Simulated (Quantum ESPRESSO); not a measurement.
Quantum ESPRESSO run on CsI (P4mm, 2 atoms in the cell): self-consistent single point.

Computed with PBEsol, GBRV 1.5 ultrasoft (PBESOL) pseudopotentials (plane waves; Quantum ESPRESSO).

The change in words: 1 x 1 x 1 supercell, one I atom moved by 0.02 angstrom along z. Reference geometry:
```xyz
2
Lattice="4.5563 0.0000 0.0000 0.0000 4.5563 0.0000 0.0000 0.0000 4.5563" Properties=species:S:1:pos:R:3 pbc="T T T"
Cs     0.0000     0.0000     0.0000
I      2.2781     2.2781     2.2781
```

Reference input (self-consistent single point, DFT, PBEsol, plane waves, GBRV 1.5 ultrasoft (PBESOL) pseudopotentials): ecutwfc = 40 Ry; ecutrho = 200 Ry; occupations = smearing; smearing = fermi-dirac; degauss = 0.000734986 Ry; potentials = {Cs: cs_pbesol_v1.uspp.F.UPF, I: i_pbesol_v1.uspp.F.UPF}; K_POINTS = automatic 6 6 6 0 0 0; conv_thr = 1e-09 Ry; mixing_beta = 0.5. This run's input differs from it in these lines:

```diff
@@ -9,4 +9,5 @@
 &SYSTEM
-   ibrav = 1
+   ibrav = 6
    celldm(1) = 8.6101402444
+   celldm(3) = 1.000000000000
    nat = 2
@@ -28,3 +29,3 @@
 Cs    0.0000000000    0.0000000000    0.0000000000
-I     0.5000000000    0.5000000000    0.5000000000
+I     0.5000000000    0.5000000000    0.5043900000
 K_POINTS {automatic}
```

Output, abridged:

```
     Self-consistent Calculation

     iteration #  1     ecut=    40.00 Ry     beta= 0.50

     Threshold (ethr) on eigenvalues was too large:
     Diagonalizing with lowered threshold

     total energy              =    -128.24423943 Ry
     estimated scf accuracy    <       0.02512746 Ry

     iteration #  2     ecut=    40.00 Ry     beta= 0.50

     total energy              =    -128.24939177 Ry
     estimated scf accuracy    <       0.00142195 Ry

     iteration #  3     ecut=    40.00 Ry     beta= 0.50

     total energy              =    -128.24957598 Ry
     estimated scf accuracy    <       0.00032326 Ry

   [... 2 blocks of this kind left out ...]

     iteration #  6     ecut=    40.00 Ry     beta= 0.50

     total energy              =    -128.24961512 Ry
     estimated scf accuracy    <       0.00000011 Ry

     iteration #  7     ecut=    40.00 Ry     beta= 0.50
     End of self-consistent calculation

     the Fermi energy is     3.9240 ev

!    total energy              =    -128.24961515 Ry
     estimated scf accuracy    <          6.2E-10 Ry
     smearing contrib. (-TS)   =       0.00000000 Ry
     internal energy E=F+TS    =    -128.24961515 Ry

     convergence has been achieved in   7 iterations

     Forces acting on atoms (cartesian axes, Ry/au):

     atom    1 type  1   force =     0.00000000    0.00000000    0.00050496
     atom    2 type  2   force =     0.00000000    0.00000000   -0.00050496

     Total force =     0.000714     Total SCF correction =     0.000001

          total   stress  (Ry/bohr**3)                   (kbar)     P=       -4.04
  -0.00002742   0.00000000   0.00000000           -4.03        0.00        0.00
   0.00000000  -0.00002742   0.00000000            0.00       -4.03        0.00
   0.00000000   0.00000000  -0.00002745            0.00        0.00       -4.04

   JOB DONE.
```

The run converged in 7 iterations. Against the reference run the free energy hardly moves (within 1 meV/atom), the pressure stays at -0.40 GPa, the largest force goes from 0.000 to 0.013 eV/Å and the gap on the mesh stays at 3.737 eV.

The starting cell has typed, rounded lattice constants, without a prior relaxation at this level. Its lattice was rescaled by up to half a per cent. For this run, on top of that: 1 x 1 x 1 supercell, one I atom moved by 0.02 angstrom along z. Spin-orbit coupling is off.
